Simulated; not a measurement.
## A computed series for Sr3BiN: response to strain

The reference is Sr3BiN in the anti-perovskite structure (space group Pm-3m, No. 221; a = 5.2505 Å; a cell from a computed database, its experimental status unchecked). Axes: x, y, z lie along the cube axes.

Strains are applied to the cell and any free atomic positions relax; under biaxial strain the out-of-plane vector relaxes too.

Levels (PAW, earlier PAW set): PBE (420 eV, no spin-orbit coupling); r2SCAN (500 eV, no spin-orbit coupling).

The base cell above is that of PBE; each level relaxes its own structures.

| case | shift of the gap caused by the change, PBE | shift of the gap caused by the change, r2SCAN |
|---|---|---|
| biaxial strain +0.14 %, plane normal [001], relaxed out of plane | -0.01 eV | -0.01 eV |
| biaxial strain −3.05 %, plane normal [111], relaxed out of plane | -0.11 eV | [?] |
| isotropic strain −3.34 % | -0.18 eV | -0.19 eV |
| isotropic strain −2.35 % | -0.12 eV | [?] |
| isotropic strain +1.59 % | -0.10 eV | [?] |
| uniaxial strain ε_zz = −2.80 % | -0.19 eV | -0.20 eV |
| tensor shear ε_xz = +0.45 % | -0.01 eV | -0.01 eV |
| strain tensor (xx, yy, zz, yz, xz, xy) = (+0.59, +0.80, +0.48, −0.95, −0.38, +0.13) % | -0.04 eV | [?] |

Question: What belongs in the blanks?

Answer: 
- biaxial strain −3.05 %, plane normal [111], relaxed out of plane, shift of the gap caused by the change, r2SCAN: -0.12 eV
- isotropic strain −2.35 %, shift of the gap caused by the change, r2SCAN: -0.13 eV
- isotropic strain +1.59 %, shift of the gap caused by the change, r2SCAN: +0.07 eV
- strain tensor (xx, yy, zz, yz, xz, xy) = (+0.59, +0.80, +0.48, −0.95, −0.38, +0.13) %, shift of the gap caused by the change, r2SCAN: 0.00 eV

The two levels differ by at most about 0.17 eV. They disagree on the order of isotropic strain +1.59 % and biaxial strain +0.14 %, plane normal [001], relaxed out of plane, and on that of several other pairs.

With Bi present, leaving out spin-orbit coupling can change the band edges. Stability against distortions was not tested. A zero or small gap of Sr3BiN can be the functional's error rather than a property of the material.
